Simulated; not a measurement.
Band offset of InP/ZnS (110) on AlAs by the potential line-up, from a (110) superlattice of 7 layers of InP and 7 of ZnS (both in the zinc blende type), in-plane lattice that of AlAs; the cell holds In7P7Zn7S7. The bulk edges are for crystals strained to the same in-plane lattice (InP compressed, ZnS stretched) and relaxed along the normal, so their gaps aren't those of the unstrained crystals. Offsets are the edge of ZnS less that of InP.

Values marked by level come from PBE (plane waves to 420 eV, PAW); HSE06 (plane waves to 420 eV, PAW). Geometries and values that name no level are of the first. Scalar-relativistic, without spin–orbit coupling; PBE gaps are too small against experiment. Its k-point mesh 6×4×1, Fermi–Dirac width 0.01 eV. HSE06 ran on meshes of its own (5×4×5); its edges and gaps are taken over the mesh and over extra points off it, mostly where PBE has its edges.

```
quantity (eV)                                          InP    ZnS
---------------------------------------------------  -----  -----
valence edge over the bulk's mean potential (HSE06)  3.427  1.109
conduction edge over the same (HSE06)                4.637  3.648
```

In the superlattice the mean electrostatic potential energy in ZnS lies +1.140 eV against that in InP (PBE).

**Question.** Work out the offsets.

**Answer.** Valence: 1.109 − (3.427) + (+1.140) = -1.18 eV. Conduction: 3.648 − (4.637) + (+1.140) = +0.15 eV.
